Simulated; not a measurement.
Input and output of a relaxation of cell and atoms for ZnTe (F-43m, 2 atoms in the cell).

Level of theory: LDA (PW92), harder PAW files (source: dft) made with PBE (plane waves).

```yaml
crystal:
  lattice:
    - [0.00000, 3.08464, 3.08464]
    - [3.08464, 0.00000, 3.08464]
    - [3.08464, 3.08464, 0.00000]
  atoms:
    - { symbol: Zn, position: [0.50000, 0.50000, 0.50000] }
    - { symbol: Te, position: [0.25000, 0.25000, 0.25000] }
```

Reference input (self-consistent single point, DFT, PBE, plane waves, harder PAW files (source: dft)): basis.ecutwfc = 660 eV; kpoints.mp_grid.grid = 9 9 9; hamiltonian.xc = pbe; hamiltonian.pseudopotentials = {kind: paw, source: dft}; scf.occupations.method = fixed. This run's input differs from it in these lines:

Input:
```diff
@@ -14,3 +14,3 @@
 hamiltonian:
-  xc: pbe
+  xc: lda
   pseudopotentials:
@@ -21,2 +21,4 @@
     method: fixed
+relax:
+  cell: {}
 output:
```

Log, with long lists cut:

```
   [... SCF lines of the steps left out ...]
relax step   1: F+E_penalty+E_count = -14240.59101306 eV  Δ(F+E_penalty+E_count) = +0.000e0 eV  max|allowed force component| = 2.961e-16 eV/Å  Δτ_max = 0.0000 Å  P = -3.894 GPa  Ω = 58.701 Å³  (7 SCF iters, dr2 threshold 1.00e-7 eV, accepted)
relax step   2: F+E_penalty+E_count = -14240.64898240 eV  Δ(F+E_penalty+E_count) = -5.797e-2 eV  max|allowed force component| = 1.156e-16 eV/Å  Δτ_max = 0.0000 Å  P = +1.482 GPa  Ω = 52.539 Å³  energy of the carried Pulay correction = +4.821e-4 eV  [...]
   [... lines left out ...]
relax step   4: F+E_penalty+E_count = -14240.65492118 eV  Δ(F+E_penalty+E_count) = -1.785e-4 eV  max|allowed force component| = 1.388e-16 eV/Å  Δτ_max = 0.0000 Å  P = -0.010 GPa  Ω = 53.889 Å³  energy of the carried Pulay correction = +3.720e-4 eV  [...]
relax step   5: F+E_penalty+E_count = -14240.65462975 eV  Δ(F+E_penalty+E_count) = +2.914e-4 eV  max|allowed force component| = 1.342e-16 eV/Å  Δτ_max = 0.0000 Å  P = -0.014 GPa  Ω = 53.889 Å³  stress off target by 1.41e-2 GPa  SCF on the basis [...]
basis re-selected at this cell: Δ(F+E_penalty+E_count) = +2.914e-4 eV, ΔP = -0.004 GPa vs the last step
the relaxation is at rest under the 24 symmetry operations that the run kept from its start: a minimum is not shown …
Free energy (F): -14240.654630 eV
Internal energy: -14240.654630 eV  (E = F + TS)
E sigma→0 (E₀):  -14240.654630 eV
Fermi energy:    8.635915 eV
--- Forces (eV/Å), atoms counted from 1 ---
  atom   1  Zn    -0.00000000     0.00000000     0.00000000
  atom   2  Te     0.00000000    -0.00000000    -0.00000000
   [... lines left out ...]
to start a new deck from the relaxed geometry:
  cell:  # Å, volume = 53.8889 Å³
    - [1.4458118143341239e-33, 2.997940587519303, 2.997940587519303]
    - [2.997940587519303, 1.4897593981178482e-32, 2.997940587519303]
    - [2.997940587519303, 2.997940587519303, 1.712045003052918e-32]
  atoms:
    - { symbol: Zn, position: [0.5, 0.5, 0.5] }
    - { symbol: Te, position: [0.25, 0.25, 0.25] }
```

The run converged. 

Summary of the result:
| Property | Result |
|---|---|
| Free energy E − TS (on the zero of these files) | -14240.6546 eV |
| Top of the valence band (on the code's own zero) | 8.64 eV |
| Gap on the k-point mesh | 1.27 eV |
| Pressure | -0.01 GPa |
| Final cell | a = b = c = 4.2397 Å, α = β = γ = 60.00° |
| Final volume per atom | 26.94 Å³ |
| Relaxation steps | 5 |

The starting cell comes from a database of computed structures (which also holds hypothetical and non-ambient phases and stackings), without a prior relaxation at this level. Its lattice was rescaled by a random factor within 2.5 % of one. Spin-orbit coupling is off. The relaxation keeps the symmetry of its start, so its end need not be a minimum. The program's pressure includes its estimate of the finite-basis (Pulay) stress.
